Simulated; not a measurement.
A bare Na wire along [111], 7 atoms a period, stretched and compressed along its axis from its relaxed period of 3.523 Å. From -3.0 to +3.0 % the atoms only scale with the length and the wire keeps its width, as the forces left on them are small; at +6.0 % they are relaxed.

Method: PBE (plane waves to 420 eV, PAW). Mesh 1×1×18. No spin polarisation. It repeats along c; a and b span vacuum. An idealised model, cut from the bulk lattice. It keeps the symmetry and period of its start, so it need not be a minimum against all distortions. Buckling under compression is shut out by symmetry and the short period. Energies are free energies at a Fermi–Dirac width of 0.05 eV, from the unstrained cell.

| strain (%) | energy (meV a period) | axial force (nN) |
|---|---|---|
| -3.0 | [?] | [?] |
| -1.5 | +4 | -0.25 |
| 0.0 | 0 | -0.02 |
| +1.5 | +3 | +0.18 |
| +3.0 | [?] | [?] |
| +6.0 | +38 | +0.47 |

Problem. What belongs in the gaps?

Solution. 
- -3.0, energy (meV a period): +17
- -3.0, axial force (nN): -0.52
- +3.0, energy (meV a period): +11
- +3.0, axial force (nN): +0.35
